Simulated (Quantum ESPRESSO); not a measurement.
**Input and output of a self-consistent single point for a WS₂ bilayer with vacuum along c (P-3m1, 6 atoms in the cell) (Quantum ESPRESSO)**

Method of the run: PBEsol, PseudoDojo standard norm-conserving (PBESOL) pseudopotentials (plane waves; Quantum ESPRESSO 7.5).

Input as run:

```fortran
&control
    calculation = 'scf',
    prefix = 'WS2',
    outdir = './tmp',
    pseudo_dir = './',
    tprnfor = .true.,
    tstress = .true.,
/
&system
    ibrav = 4,
    A = 3.1832101584,
    C = 23.6687600000,
    nat = 6,
    ntyp = 2,
    ecutwfc = 75,
    occupations = 'smearing',
    smearing = 'fermi-dirac',
    degauss = 0.00147,
/
&electrons
    conv_thr = 1.0d-9,
/
ATOMIC_SPECIES
W    183.8400  W.upf
S     32.0600  S.upf
ATOMIC_POSITIONS crystal
W     0.3333333333    0.6666666667    0.6373200000
W     0.6666666667    0.3333333333    0.3626800000
S     0.3333333333    0.6666666667    0.2968200000
S     0.6666666667    0.3333333333    0.7031800000
S     0.6666666667    0.3333333333    0.5714400000
S     0.3333333333    0.6666666667    0.4285600000
K_POINTS automatic
6 6 1  0 0 0
```

The program printed (abridged):

```
     G-vector sticks info
     --------------------
     sticks:   dense  smooth     PW     G-vecs:    dense   smooth      PW
     Sum         745     745    211               123127   123127   19267

     bravais-lattice index     =            4
     lattice parameter (alat)  =       6.0154  a.u.
     unit-cell volume          =    1401.6299 (a.u.)^3
     number of atoms/cell      =            6
     number of atomic types    =            2
     number of electrons       =        52.00
     number of Kohn-Sham states=           31
     kinetic-energy cutoff     =      75.0000  Ry
     charge density cutoff     =     300.0000  Ry
     scf convergence threshold =      1.0E-09
     mixing beta               =       0.7000
     number of iterations used =            8  plain     mixing
     Exchange-correlation= PBESOL
                           (   1   4  10   8   0   0   0)

     crystal axes: (cart. coord. in units of alat)
               a(1) = (   1.000000   0.000000   0.000000 )
               a(2) = (  -0.500000   0.866025   0.000000 )
               a(3) = (   0.000000   0.000000   7.435500 )

     reciprocal axes: (cart. coord. in units 2 pi/alat)
               b(1) = (  1.000000  0.577350 -0.000000 )
               b(2) = (  0.000000  1.154701  0.000000 )
               b(3) = (  0.000000 -0.000000  0.134490 )

     ./W.upf
     Pseudo is Norm-conserving + core correction, Zval = 14.0
     Using radial grid of 1396 points,  8 beta functions with:

     ./S.upf
     Pseudo is Norm-conserving + core correction, Zval =  6.0
     Using radial grid of 1146 points,  6 beta functions with:

     atomic species   valence    mass     pseudopotential
     W                14.00   183.84000     W ( 1.00)
     S                 6.00    32.06000     S ( 1.00)

     12 Sym. Ops., with inversion, found

   Cartesian axes

     site n.     atom                  positions (alat units)
         1        W      tau(   1) = (  -0.0000000   0.5773503   4.7387930  )
         2        W      tau(   2) = (   0.5000000   0.2886751   2.6967072  )
         3        S      tau(   3) = (  -0.0000000   0.5773503   2.2070052  )
         4        S      tau(   4) = (   0.5000000   0.2886751   5.2284951  )
         5        S      tau(   5) = (   0.5000000   0.2886751   4.2489423  )
         6        S      tau(   6) = (  -0.0000000   0.5773503   3.1865580  )

     number of k points=     7  Fermi-Dirac smearing, width (Ry)=  0.0015
                       cart. coord. in units 2pi/alat
        k(    1) = (   0.0000000   0.0000000   0.0000000), wk =   0.0555556
        k(    2) = (   0.0000000   0.1924501   0.0000000), wk =   0.3333333
        k(    3) = (   0.0000000   0.3849002   0.0000000), wk =   0.3333333
        k(    4) = (   0.0000000  -0.5773503   0.0000000), wk =   0.1666667
        k(    5) = (   0.1666667   0.2886751   0.0000000), wk =   0.3333333
        k(    6) = (   0.1666667   0.4811252   0.0000000), wk =   0.6666667
        k(    7) = (   0.3333333   0.5773503   0.0000000), wk =   0.1111111

     Dense  grid:   123127 G-vectors     FFT dimensions: (  36,  36, 250)

     Initial potential from superposition of free atoms

     starting charge      51.9989, renormalised to      52.0000

     negative rho (up, down):  2.176E-05 0.000E+00

     Self-consistent Calculation

     iteration #  1     ecut=    75.00 Ry     beta= 0.70
     Davidson diagonalization with overlap
     ethr =  1.00E-02,  avg # of iterations =  2.9

     Threshold (ethr) on eigenvalues was too large:
     Diagonalizing with lowered threshold

     Davidson diagonalization with overlap
     ethr =  2.66E-04,  avg # of iterations =  4.3

     negative rho (up, down):  2.917E-06 0.000E+00

     total energy              =    -391.80498449 Ry
     estimated scf accuracy    <       0.17326330 Ry

     iteration #  2     ecut=    75.00 Ry     beta= 0.70
     Davidson diagonalization with overlap
     ethr =  3.33E-04,  avg # of iterations =  4.0

     negative rho (up, down):  9.435E-07 0.000E+00

     total energy              =    -391.82430788 Ry
     estimated scf accuracy    <       0.09331869 Ry

     iteration #  3     ecut=    75.00 Ry     beta= 0.70
     Davidson diagonalization with overlap
     ethr =  1.79E-04,  avg # of iterations =  4.7

     negative rho (up, down):  3.343E-07 0.000E+00

     total energy              =    -391.83983002 Ry
     estimated scf accuracy    <       0.09802530 Ry

   [... 10 blocks of this kind left out ...]

     iteration # 14     ecut=    75.00 Ry     beta= 0.70
     Davidson diagonalization with overlap
     ethr =  2.23E-12,  avg # of iterations =  5.0

     total energy              =    -391.85594263 Ry
     estimated scf accuracy    <          1.0E-09 Ry

     iteration # 15     ecut=    75.00 Ry     beta= 0.70
     Davidson diagonalization with overlap
     ethr =  2.01E-12,  avg # of iterations =  2.0

     End of self-consistent calculation

          k = 0.0000 0.0000 0.0000 ( 15369 PWs)   bands (ev):

   -71.1633 -71.1633 -35.4090 -35.4090 -35.2461 -35.2461 -35.2461 -35.2461
   -11.9829 -11.9279 -10.3198 -10.2100  -3.7235  -3.3988  -0.0848  -0.0848
    -0.0818  -0.0818   0.3536   1.1456   1.1637   1.1637   1.1750   1.1750
     2.6466   3.1418   5.7040   5.7040   5.7068   5.7068   5.8870

          k = 0.0000 0.1925 0.0000 ( 15397 PWs)   bands (ev):

   -71.1591 -71.1591 -35.3935 -35.3935 -35.3315 -35.3315 -35.2660 -35.2660
   -11.5383 -11.4838 -10.1536 -10.0575  -3.2195  -2.9003  -1.0748  -1.0594
    -0.5120  -0.2131   0.3387   0.3471   0.5615   0.5763   1.2903   1.6256
     2.4095   2.5884   5.1151   5.3860   5.5418   5.5794   5.6001

   [... 5 blocks of this kind left out ...]

     the Fermi energy is     4.0054 ev

!    total energy              =    -391.85594263 Ry
     estimated scf accuracy    <          3.6E-11 Ry
     smearing contrib. (-TS)   =      -0.00000000 Ry
     internal energy E=F+TS    =    -391.85594263 Ry

     The total energy is F=E-TS. E is the sum of the following terms:
     one-electron contribution =   -2156.45507828 Ry
     hartree contribution      =    1083.76452137 Ry
     xc contribution           =     -91.16405406 Ry
     ewald contribution        =     771.99866834 Ry

     convergence has been achieved in  15 iterations

     Forces acting on atoms (cartesian axes, Ry/au):

     atom    1 type  1   force =     0.00000000    0.00000000    0.00008404
     atom    2 type  1   force =     0.00000000    0.00000000   -0.00008404
     atom    3 type  2   force =     0.00000000    0.00000000    0.00410456
     atom    4 type  2   force =     0.00000000    0.00000000   -0.00410456
     atom    5 type  2   force =     0.00000000    0.00000000    0.00322704
     atom    6 type  2   force =     0.00000000   -0.00000000   -0.00322704

     Total force =     0.007385     Total SCF correction =     0.000038

          total   stress  (Ry/bohr**3)                   (kbar)     P=      -15.05
  -0.00013393   0.00000000   0.00000000          -19.70        0.00        0.00
   0.00000000  -0.00013393   0.00000000            0.00      -19.70        0.00
  -0.00000000  -0.00000000  -0.00003896           -0.00       -0.00       -5.73

   JOB DONE.
```

The run converged in 15 iterations. The stress and pressure are taken over the whole cell, vacuum included, so they are not those of bulk WS₂.

The starting cell comes from a database of computed structures (which also holds hypothetical and non-ambient phases and stackings), without a prior relaxation at this level.

Cost on one core of a shared machine: roughly 3 min.
